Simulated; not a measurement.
SiC under load (space group I-4m2): band-edge transport data

Data:

```xyz
2
Lattice="0.0000 2.1878 2.1719 2.1878 0.0000 2.1719 2.1878 2.1878 0.0000" Properties=species:S:1:pos:R:3 pbc="T T T"
Si     1.0939     1.0939     1.0859
C      0.0000     0.0000     0.0000
```

These are r2SCAN with spin-orbit coupling, rigid bands (plane waves, PAW) values and carry that method's errors. Condition of this run: biaxial stress xx = yy = -2 GPa (compression positive) (the target of the relaxation). How the cell was made: cell and atoms relaxed with r2SCAN, then loaded as said.

The band gap is 1.64 eV and the electron conductivity mass (300 K, dilute) is 0.24 (x), 0.24 (y), 0.52 (z) mₑ. The hole conductivity mass (300 K, dilute) comes out as 0.70 (x), 0.70 (y), 0.67 (z) mₑ. The effective density of states N_c (300 K) is 5.4e18 cm⁻³. The effective density of states N_v (300 K) is 5.2e19 cm⁻³ and the density-of-states mass, electrons comes out as 0.36 mₑ. The density-of-states mass, holes comes out as 1.62 mₑ and the Seebeck coefficient, n-type 1e19 cm⁻³, 300 K is -219 μV/K. The best n-type power factor at 300 K for τ = 10 fs (best axis; densities from 1e16 to 1e21 cm⁻³ tried, whether or not they can be reached) is 7.3 μW/(cm·K²) at 1e20 cm⁻³, the Seebeck coefficient, p-type 1e19 cm⁻³, 300 K is 423 μV/K and the best p-type power factor at 300 K for τ = 10 fs (best axis; densities from 1e16 to 1e21 cm⁻³ tried, whether or not they can be reached) is 29 μW/(cm·K²) at 3e20 cm⁻³.

Rigid bands; masses and Seebeck coefficients take one relaxation time τ for all states and one kind of carrier; polarons and phonon drag are left out.
